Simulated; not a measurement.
A structure of (Zn,Cd)GeP2 alloy cell CdZn3Ge4P8 (chalcopyrite start) off equilibrium:

```yaml
crystal:
  lattice:
    - [5.58409, 0.00000, 0.00000]
    - [0.00000, 5.58409, 0.00000]
    - [0.00000, 0.00000, 10.88572]
  atoms:
    - { symbol: Zn, position: [0.00000, 0.00000, 0.99583] }
    - { symbol: Zn, position: [0.50000, 0.50000, 0.50417] }
    - { symbol: Cd, position: [0.00000, 0.50000, 0.25000] }
    - { symbol: Zn, position: [0.50000, 0.00000, 0.75000] }
    - { symbol: Ge, position: [0.00000, 0.00000, 0.50602] }
    - { symbol: Ge, position: [0.50000, 0.50000, 0.99398] }
    - { symbol: Ge, position: [0.50000, 0.00000, 0.25000] }
    - { symbol: Ge, position: [0.00000, 0.50000, 0.75000] }
    - { symbol: P, position: [0.24724, 0.25049, 0.62757] }
    - { symbol: P, position: [0.73327, 0.76290, 0.11610] }
    - { symbol: P, position: [0.75049, 0.25276, 0.87243] }
    - { symbol: P, position: [0.26290, 0.76673, 0.38390] }
    - { symbol: P, position: [0.26673, 0.23710, 0.11610] }
    - { symbol: P, position: [0.75276, 0.74951, 0.62757] }
    - { symbol: P, position: [0.73710, 0.23327, 0.38390] }
    - { symbol: P, position: [0.24951, 0.74724, 0.87243] }
```

Computed with PBE (plane waves to 420 eV, PAW). Scalar-relativistic, without spin–orbit coupling. Its k-point mesh 4×4×2, Fermi–Dirac width 0.01 eV.

Q: What forces act on the atoms (eV/Å, in the order given), and what is the pressure?

A: 
```json
[
 {"atom": "Zn1", "Fx": "0.000", "Fy": "0.000", "Fz": "-0.036"},
 {"atom": "Zn2", "Fx": "0.000", "Fy": "0.000", "Fz": "0.036"},
 {"atom": "Cd3", "Fx": "0.000", "Fy": "0.000", "Fz": "0.000"},
 {"atom": "Zn4", "Fx": "0.000", "Fy": "0.000", "Fz": "0.000"},
 {"atom": "Ge5", "Fx": "0.000", "Fy": "0.000", "Fz": "-0.125"},
 {"atom": "Ge6", "Fx": "0.000", "Fy": "0.000", "Fz": "0.125"},
 {"atom": "Ge7", "Fx": "0.000", "Fy": "0.000", "Fz": "0.000"},
 {"atom": "Ge8", "Fx": "0.000", "Fy": "0.000", "Fz": "0.000"},
 {"atom": "P9", "Fx": "-0.200", "Fy": "0.121", "Fz": "-0.001"},
 {"atom": "P10", "Fx": "0.071", "Fy": "-0.189", "Fz": "0.154"},
 {"atom": "P11", "Fx": "0.121", "Fy": "0.200", "Fz": "0.001"},
 {"atom": "P12", "Fx": "-0.189", "Fy": "-0.071", "Fz": "-0.154"},
 {"atom": "P13", "Fx": "-0.071", "Fy": "0.189", "Fz": "0.154"},
 {"atom": "P14", "Fx": "0.200", "Fy": "-0.121", "Fz": "-0.001"},
 {"atom": "P15", "Fx": "0.189", "Fy": "0.071", "Fz": "-0.154"},
 {"atom": "P16", "Fx": "-0.121", "Fy": "-0.200", "Fz": "0.001"}
]
```

Pressure: -0.30 GPa.
